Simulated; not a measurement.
Band gap of WBr₆ (R-3, No. 148; structure not from a measured cell) at several levels of theory

No measured value is used here.

```tsv
level (code)	value (eV)	cell (Å³/atom)
LDA	[?]	26.52
PBEsol	0.73	29.35
r²SCAN	1.14	31.77
r²SCAN-D4	1.04	30.27
r²SCAN+rVV10	0.95	29.35
```

Q: What belongs in the gaps?

A: 
- LDA, value (eV): 0.47

Computed values are for a static lattice. Levels without +SOC have no spin–orbit coupling; where heavier elements are present it shifts gaps, mostly down, and can invert bands.  LDA, PBEsol, r²SCAN, r²SCAN-D4, r²SCAN+rVV10: the gap is read on the k mesh or supercell of the run alone and can be too large. LDA, PBEsol, r²SCAN, r²SCAN-D4, r²SCAN+rVV10: the relaxation could not lower the start's symmetry, so the cell can be a saddle point above a distorted one. Each level is taken at its own relaxed cell. The program's density-functional and Hartree–Fock values are scalar-relativistic unless marked +SOC, with PAW data made under PBE.
